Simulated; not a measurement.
Base system: PbTiO3 (space group P4mm, No. 99; a = 3.8604 Å, c = 4.2601 Å).

Perturbation: cell and atoms relaxed at a pressure of 30 GPa.

Levels (PAW): PBEsol (420 eV, no spin-orbit coupling); HSE06 (420 eV, no SOC).

The geometry is relaxed with PBEsol.

| Property | Result |
|---|---|
| PBEsol lowest conduction level above the VBM at special points | Z 1.32 eV; Γ 1.33 eV; X 1.40 eV |

Task: Predict the lowest conduction level above the VBM at special points from HSE06.

Result: The lowest conduction level above the VBM at special points goes from Z 1.32 eV; Γ 1.33 eV; X 1.40 eV to Z 2.45 eV; Γ 2.46 eV; X 2.53 eV.

Single points use the geometry relaxed with PBEsol. The hybrid gap comes from the SCF mesh plus the semilocal run's edge points and a few special points and is an upper bound. The levels and masses belong to the bands next to the band gap. Load acts through the strain it causes; cell and atoms are relaxed under it. Whether these cells are dynamically stable was not tested. No other phases were tried under pressure. The final runs are not spin-polarised.
